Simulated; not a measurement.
Functionals compared on the (101) surface of beta Mo2N in its 1x1 cell (cut with top plane Mo, bottom plane Mo), outermost plane spacing 0.94 Å in the ideal cut, in the program (plane waves, PAW). The structure was relaxed with PBE; the other rows are single points on it, each with its references at the same level. Cutoff 420 eV (500 eV for r2SCAN).

Slab: 18 atoms, Mo12N6, 10.4 Å thick at the start (thin: gaps and levels are the slab's own); k 10x8x1, smearing 0.1 eV, dipole-corrected; all atoms relaxed; held to the part of the start's symmetry that mesh and held atoms allow; no spin, no spin-orbit, no U. These notes are the PBE run's.

```json
[
 {"functional": "PBE", "surface energy (J/m²)": "2.64", "work function of the top face (eV)": "3.87", "rough cost of the single point": "–"},
 {"functional": "LDA", "surface energy (J/m²)": "3.10", "work function of the top face (eV)": "4.18", "rough cost of the single point": "roughly 4 core-minutes"},
 {"functional": "PBEsol", "surface energy (J/m²)": "2.96", "work function of the top face (eV)": "3.95", "rough cost of the single point": "roughly 4 core-minutes"},
 {"functional": "RPBE", "surface energy (J/m²)": "2.43", "work function of the top face (eV)": "3.71", "rough cost of the single point": "very roughly 4 core-minutes"},
 {"functional": "r2SCAN", "surface energy (J/m²)": "2.81", "work function of the top face (eV)": "3.89", "rough cost of the single point": "around 8 core-minutes (rough)"}
]
```

The program is a code for electronic structure.
